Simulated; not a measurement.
**LiNbO3: energy against strain**

LiNbO3 (R3c, 10.897 Å³/atom and stress up to 0.01 GPa in the relaxed cell, c along z) under a strain ε along a direction in the basal plane (axis x), the other axes held. PBE in a plane-wave DFT program (PAW, default set), 420 eV, 8×8×8 Γ-centred mesh, Fermi-Dirac smearing 0.05 eV; ions are relaxed, or left where forces stay under 0.02 eV/Å, within the symmetry of each cell.

Here s stands for strain and y for E less E0.

```
strain (%)  E less E0 (meV/atom)
----------  --------------------
-3.00                          ?
-1.50                       1.46
-0.75                       0.36
0.00                        0.00
0.75                        0.34
1.50                        1.32
```

Fit y of the 5 rows that show it with a parabola. Least squares gives y = 0.002 - 0.0400·s + 0.6171·s². Residuals (row less fit): 0.010, -0.019, -0.002, 0.021, -0.010; standard error 0.022 (degrees of freedom: 2). Twice the quadratic coefficient over the volume, 2 × 0.6171 meV × 10⁴ × 0.1602 / 10.897 Å³, is the elastic constant C11 = 181 ± 3 GPa (± standard error of the fit, which holds the terms cut off).

Problem. Predict the withheld y at s = -3.00 from the fit, and compare with the calculation.

Solution. y = 0.002 - 0.0400 × (-3.00) + 0.6171 × (-3.00)² = 5.676 meV/atom. The calculation gives 6.01 meV/atom, 0.334 meV/atom above the prediction (5.6 % of the range of y in the table). The row lies outside the fitted rows, so this is an extrapolation. From the scatter of the fitted rows alone, a prediction at this place has a standard error of 0.092 meV/atom, so the miss is 3.6 times that.

A polynomial of degree 3 through the 8 other runs of the series gives 6.03 there, so most of the miss is curvature that the fit leaves out. The start is a measured cell from the literature; how it stands against other phases or cation orders wasn't checked. Rows are the converged runs of the series near zero and its far end; series whose fitted rows scatter by over a few per cent of the range, as at a crossing or softening among them, aren't shown in this form, nor equations of state whose B0' disagrees with the runs' pressures. Most that stay on the fit to the last digits aren't either.
